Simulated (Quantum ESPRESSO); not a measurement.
Output of a Quantum ESPRESSO run (abridged):

```
     Message from routine setup:
     using ibrav=0 with symmetry is DISCOURAGED, use correct ibrav instead
     G-vector sticks info
     --------------------
     sticks:   dense  smooth     PW     G-vecs:    dense   smooth      PW
     Sum        2375    1183    371                51299    18101    3083

     bravais-lattice index     =            0
     lattice parameter (alat)  =       8.9223  a.u.
     unit-cell volume          =     380.0848 (a.u.)^3
     number of atoms/cell      =            4
     number of atomic types    =            2
     number of electrons       =        26.00
     number of Kohn-Sham states=           17
     kinetic-energy cutoff     =      50.0000  Ry
     charge density cutoff     =     400.0000  Ry
     scf convergence threshold =      1.0E-09
     mixing beta               =       0.3000
     number of iterations used =            8  plain     mixing
     Exchange-correlation= SLA  PW   PSX  PSC
                           (   1   4  10   8   0   0   0)

     crystal axes: (cart. coord. in units of alat)
               a(1) = (  -0.403656   0.403656   0.821050 )
               a(2) = (   0.403656  -0.403656   0.821050 )
               a(3) = (   0.403656   0.403656  -0.821050 )

     reciprocal axes: (cart. coord. in units 2 pi/alat)
               b(1) = (  0.000000  1.238677  0.608976 )
               b(2) = (  1.238677  0.000000  0.608976 )
               b(3) = (  1.238677  1.238677  0.000000 )

     ./li_pbesol_v1.4.uspp.F.UPF
     Pseudo is Ultrasoft, Zval =  3.0
     Using radial grid of  751 points,  5 beta functions with:
     Q(r) pseudized with 10 coefficients,  rinner =    1.150   1.150   1.150

     ./co_pbesol_v1.2.uspp.F.UPF
     Pseudo is Ultrasoft + core correction, Zval = 17.0
     Using radial grid of  863 points,  6 beta functions with:
     Q(r) pseudized with  8 coefficients,  rinner =    1.200   1.200   1.200
   [... lines left out ...]
         2        Li     tau(   2) = (   0.4036564   0.0000000   0.4105250  )
         3        Li     tau(   3) = (   0.0000000   0.0000000   0.8210500  )
         4        Co     tau(   4) = (   0.0000000   0.0000000   0.0000000  )

   Crystallographic axes

     site n.     atom                  positions (cryst. coord.)
         1        Li     tau(   1) = (  0.7500000  0.2500000  0.5000000  )
         2        Li     tau(   2) = (  0.2500000  0.7500000  0.5000000  )
         3        Li     tau(   3) = (  0.5000000  0.5000000  0.0000000  )
         4        Co     tau(   4) = (  0.0000000  0.0000000  0.0000000  )

     number of k points=    40  Gaussian smearing, width (Ry)=  0.0100
                       cart. coord. in units 2pi/alat
        k(    1) = (   0.0000000   0.0000000   0.0000000), wk =   0.0029155
        k(    2) = (   0.1769539   0.1769539   0.0000000), wk =   0.0116618
        k(    3) = (   0.3539078   0.3539078   0.0000000), wk =   0.0116618
   [... 37 lines left out ...]

     Dense  grid:    51299 G-vectors     FFT dimensions: (  60,  60,  60)

     Smooth grid:    18101 G-vectors     FFT dimensions: (  45,  45,  45)

     Initial potential from superposition of free atoms

     starting charge      23.6476, renormalised to      26.0000
     Self-consistent Calculation

     iteration #  1     ecut=    50.00 Ry     beta= 0.30
     Davidson diagonalization with overlap

---- Real-time Memory Report at c_bands before calling an iterative solver
           220 MiB given to the printing process from OS
           104 MiB allocation reported by mallinfo(arena+hblkhd)
------------------
     ethr =  1.00E-02,  avg # of iterations =  3.8

     total energy              =    -327.92105869 Ry
     estimated scf accuracy    <      49.13770746 Ry

     total magnetization       =     0.14 Bohr mag/cell
     absolute magnetization    =     0.22 Bohr mag/cell

     iteration #  2     ecut=    50.00 Ry     beta= 0.30
     Davidson diagonalization with overlap

---- Real-time Memory Report at c_bands before calling an iterative solver
           285 MiB given to the printing process from OS
           124 MiB allocation reported by mallinfo(arena+hblkhd)
------------------
     ethr =  1.00E-02,  avg # of iterations =  5.1

     total energy              =    -340.91182462 Ry
   [... lines left out ...]
           296 MiB given to the printing process from OS
           133 MiB allocation reported by mallinfo(arena+hblkhd)
------------------
     ethr =  1.52E-11,  avg # of iterations =  1.9

     total energy              =    -341.26221602 Ry
     estimated scf accuracy    <          2.8E-09 Ry

     total magnetization       =     1.08 Bohr mag/cell
     absolute magnetization    =     1.95 Bohr mag/cell

     iteration # 32     ecut=    50.00 Ry     beta= 0.30
     Davidson diagonalization with overlap

---- Real-time Memory Report at c_bands before calling an iterative solver
           296 MiB given to the printing process from OS
           133 MiB allocation reported by mallinfo(arena+hblkhd)
------------------
     ethr =  1.09E-11,  avg # of iterations =  1.5

     Magnetic moment per site  (integrated on atomic sphere of radius R)
     atom   1 (R=0.235)  charge=  2.5097  magn= -0.0625
     atom   2 (R=0.235)  charge=  2.5097  magn= -0.0625
     atom   3 (R=0.235)  charge=  2.5176  magn= -0.0844
     atom   4 (R=0.235)  charge= 15.7786  magn=  1.5048
     End of self-consistent calculation

 ------ SPIN UP ------------

          k = 0.0000 0.0000 0.0000 (  2253 PWs)   bands (ev):

   -90.1688 -53.6067 -53.6067 -53.5626 -40.2644 -40.2058 -40.0877  -0.0215
     2.7281   2.9762   3.0999   3.0999   3.3694   6.8023   9.7235   9.7235
    10.2456

     occupation numbers
     1.0000   1.0000   1.0000   1.0000   1.0000   1.0000   1.0000   1.0000
     1.0000   1.0000   1.0000   1.0000   1.0000   0.0000   0.0000   0.0000
     0.0000

          k = 0.1770 0.1770 0.0000 (  2263 PWs)   bands (ev):

   -90.1688 -53.6069 -53.6068 -53.5626 -40.2583 -40.2105 -40.0886   0.2921
     2.7826   3.0010   3.0445   3.0769   3.2796   7.2330   8.0260   8.0945
     9.3080

     occupation numbers
     1.0000   1.0000   1.0000   1.0000   1.0000   1.0000   1.0000   1.0000
     1.0000   1.0000   1.0000   1.0000   1.0000   0.0000   0.0000   0.0000
     0.0000

   [... 38 blocks of this kind left out ...]

 ------ SPIN DOWN ----------

          k = 0.0000 0.0000 0.0000 (  2253 PWs)   bands (ev):

   -88.2944 -51.7963 -51.7833 -51.7833 -40.2997 -40.2395 -40.1315  -0.1680
     4.1443   4.3313   4.3313   4.3970   4.7186   6.5674   9.5551   9.5551
    10.2203

     occupation numbers
     1.0000   1.0000   1.0000   1.0000   1.0000   1.0000   1.0000   1.0000
     1.0000   0.9990   0.9990   0.9922   0.1771   0.0000   0.0000   0.0000
     0.0000

          k = 0.1770 0.1770 0.0000 (  2263 PWs)   bands (ev):

   -88.2944 -51.7963 -51.7834 -51.7834 -40.2934 -40.2443 -40.1324   0.1485
     4.1529   4.1952   4.2972   4.4126   4.5847   7.0842   7.9723   8.1330
     9.2369

     occupation numbers
     1.0000   1.0000   1.0000   1.0000   1.0000   1.0000   1.0000   1.0000
     1.0000   1.0000   0.9997   0.9880   0.6794   0.0000   0.0000   0.0000
     0.0000

   [... 38 blocks of this kind left out ...]

     the Fermi energy is     4.6296 ev

!    total energy              =    -341.26221602 Ry
     estimated scf accuracy    <          3.5E-10 Ry
     smearing contrib. (-TS)   =      -0.00410372 Ry
     internal energy E=F+TS    =    -341.25811230 Ry

     The total energy is F=E-TS. E is the sum of the following terms:
     one-electron contribution =    -292.75705033 Ry
     hartree contribution      =     147.17060226 Ry
     xc contribution           =     -42.22355069 Ry
     ewald contribution        =    -153.44811354 Ry

     total magnetization       =     1.08 Bohr mag/cell
     absolute magnetization    =     1.95 Bohr mag/cell

     convergence has been achieved in  32 iterations

     Forces acting on atoms (cartesian axes, Ry/au):

     atom    1 type  1   force =     0.00000000    0.00000000    0.00000000
   [... zero for the other atoms too ...]

     Total force =     0.000000     Total SCF correction =     0.000000

          total   stress  (Ry/bohr**3)                   (kbar)     P=      -10.71
  -0.00006125  -0.00000000  -0.00000000           -9.01       -0.00       -0.00
  -0.00000000  -0.00006125  -0.00000000           -0.00       -9.01       -0.00
  -0.00000000  -0.00000000  -0.00009593           -0.00       -0.00      -14.11

   JOB DONE.
```

Problem. Reconstruct the input of this run.

Solution. Other spellings and defaults could give the same log, and not every line can be read from it. The input that was run (DFT, PBEsol, plane waves, GBRV 1.5 ultrasoft (PBESOL) pseudopotentials):

```fortran
&CONTROL
  calculation = 'scf',
  prefix = 'run',
  outdir = './work',
  pseudo_dir = './',
  verbosity = 'high',
  tprnfor = .true.,
  tstress = .true.,
/
&SYSTEM
  ibrav = 0,
  celldm(1) = 8.922278585,
  nat = 4,
  ntyp = 2,
  ecutwfc = 50,
  ecutrho = 400,
  occupations = 'smearing',
  smearing = 'gaussian',
  degauss = 0.0099958,
  nspin = 2,
  starting_magnetization(2) = 0.176,
/
&ELECTRONS
  conv_thr = 1.0d-9,
  mixing_beta = 0.3,
/
ATOMIC_SPECIES
Li     6.9400  li_pbesol_v1.4.uspp.F.UPF
Co    58.9332  co_pbesol_v1.2.uspp.F.UPF
ATOMIC_POSITIONS {bohr}
Li    0.000000000    3.601534535    3.662818353
Li    3.601534535    0.000000000    3.662818353
Li    0.000000000    0.000000000    7.325636706
Co    0.000000000    0.000000000    0.000000000
K_POINTS {automatic}
7 7 7  0 0 0
CELL_PARAMETERS {alat}
  -0.403656364     0.403656364     0.821049986
   0.403656364    -0.403656364     0.821049986
   0.403656364     0.403656364    -0.821049986
```

The starting cell comes from a database of computed structures (which also holds hypothetical and non-ambient phases and stackings), without a prior relaxation at this level. With one magnetic atom in the cell only a parallel order is possible.
